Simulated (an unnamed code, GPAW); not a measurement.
An unnamed-code input for a self-consistent single point of ScZn3 (P6_3/mmc, 8 atoms in the cell) (DFT, LDA (PW92), plane waves, PAW files made with PBE):

Unnamed-code input:
```yaml
crystal:
  lattice:
    - [5.806845, 0.000000, 0.000000]
    - [-2.903422, 5.028875, 0.000000]
    - [0.000000, 0.000000, 4.289779]
  atoms:
    - { symbol: Sc, position: [0.333333, 0.666667, 0.750000] }
    - { symbol: Sc, position: [0.666667, 0.333333, 0.250000] }
    - { symbol: Zn, position: [0.842665, 0.685330, 0.750000] }
    - { symbol: Zn, position: [0.157335, 0.314670, 0.250000] }
    - { symbol: Zn, position: [0.157335, 0.842665, 0.250000] }
    - { symbol: Zn, position: [0.842665, 0.157335, 0.750000] }
    - { symbol: Zn, position: [0.314670, 0.157335, 0.750000] }
    - { symbol: Zn, position: [0.685330, 0.842665, 0.250000] }
kpoints:
  mp_grid: { grid: [5, 5, 5] }
hamiltonian:
  xc: lda
  pseudopotentials: { paw: { folder: ./paw }, kind: paw }
scf:
  occupations: { method: fermi_dirac, width: 0.05 }
output:
  forces: true
  eigenvalues: true
  stress: true
```

Problem. Give the GPAW input for the same structure, mesh, smearing and functional.

Solution. This is the input that was run; spellings and numerical settings could be chosen otherwise.

```python
from ase import Atoms
from ase.units import GPa
from gpaw import GPAW, PW, FermiDirac

atoms = Atoms(['Sc', 'Sc', 'Zn', 'Zn', 'Zn', 'Zn', 'Zn', 'Zn'],
              cell=[[5.806845, 0.000000, 0.000000],
                    [-2.903422, 5.028875, 0.000000],
                    [0.000000, 0.000000, 4.289779]],
              positions=[[-0.000003, 3.352585, 3.217334],
                         [2.903426, 1.676290, 1.072445],
                         [2.903423, 3.446439, 3.217334],
                         [0.000000, 1.582436, 1.072445],
                         [-1.532992, 4.237657, 1.072445],
                         [4.436415, 0.791218, 3.217334],
                         [1.370430, 0.791218, 3.217334],
                         [1.532993, 4.237657, 1.072445]],
              pbc=True)

calc = GPAW(mode=PW(800),
            xc='LDA',
            kpts=(5, 5, 5),
            occupations=FermiDirac(0.05),
            nbands=-12,
            convergence={'density': 1e-05, 'energy': 1e-05},
            symmetry={'symmorphic': False, 'tolerance': 0.0005},
            maxiter=120)

atoms.calc = calc

energy = atoms.get_potential_energy()
print('Energy (eV):', round(energy, 6))
forces = atoms.get_forces()
print('Forces (eV/Ang):')
print(forces.round(5))
stress = atoms.get_stress()
print('Stress (GPa, Voigt):', (stress / GPa).round(4))
```

Basis settings and potentials, where a program has them, do not carry over. This input uses DFT LDA (Perdew-Wang 92), plane waves, GPAW PAW datasets LDA (gpaw-data 1.0.1). LDA parametrisations can differ slightly between programs.

The starting cell comes from a database of computed structures (which also holds hypothetical and non-ambient phases and stackings), without a prior relaxation at this level. Its lattice was rescaled by a random factor within 2.5 % of one.
